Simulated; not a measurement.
Take Al2CdS4 (space group I-4, No. 82; a = 5.521 Å, c = 10.154 Å) as the base. Axes: x, y, z lie along a, b, c of the conventional cell.

The values are results of Kohn–Sham DFT with the PBEsol functional, run with PAW and 420 eV plane waves, scalar-relativistic without spin-orbit coupling, not measurements.

Now apply this change: the cell is stretched by 3.00 % along x with no lateral relaxation, atoms relaxed at fixed cell.

Problem. Predict the stress tensor and what it implies for the stiffness.

Solution. Stress of the strained cell less that of the base (GPa, compression positive):
```
  -1.72   -0.04    0.00
  -0.04   -0.74    0.00
   0.00    0.00   -0.92
```

Then −Δσ_ii/ε with ε = 0.0300 gives secant stiffness values (nonlinear terms included at this strain): C11 ≈ 57 GPa, C12 ≈ 25 GPa and C13 ≈ 31 GPa.

No phonon test of stability was made.
